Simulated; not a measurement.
**Effect of Mn → Fe on MnSi**

The parent structure is MnSi (space group P2_13, No. 198; a = 4.560 Å; ferromagnetic).

It is then changed as follows: Fe takes the place of Mn on all its sites, then cell and atoms are relaxed.

The values are results of r2SCAN (PAW; 500 eV plane waves; spin-orbit coupling left out), earlier PAW set, not measurements. Γ-centred 11×11×11 mesh, Fermi–Dirac width 0.05 eV, for the changed cell.

The volume per atom drops by 0.96 Å³ (11.85 Å³ → 10.89 Å³) and the lattice parameter a decreases by 0.127 Å, from 4.560 Å to 4.433 Å. The space group remains P2_13 (No. 198) and the shortest interatomic distance decreases by 0.062 Å to 2.259 Å. The band gap is still zero and the magnetic state is still ferromagnetic. The largest site moment falls by 0.99 μB to 1.20 μB.

Final structure:

```xyz
8
Lattice="4.4331 0.0000 0.0000 0.0000 4.4331 0.0000 0.0000 0.0000 4.4331" Properties=species:S:1:pos:R:3 pbc="T T T"
Fe     0.6165     0.6165     0.6165
Fe     2.8331     1.6001     3.8166
Fe     3.8166     2.8331     1.6001
Fe     1.6001     3.8166     2.8331
Si     3.7456     3.7456     3.7456
Si     1.5290     2.9041     0.6875
Si     0.6875     1.5290     2.9041
Si     2.9041     0.6875     1.5290
```

Both cells were started ferromagnetic, and no non-magnetic state was compared. Real FeSi is a narrow-gap semiconductor without magnetic order, so the ferromagnetic metal found here is not its real ground state. Real MnSi is a weak helical magnet with a much smaller moment than the one computed here. Stability against distortions was not tested.
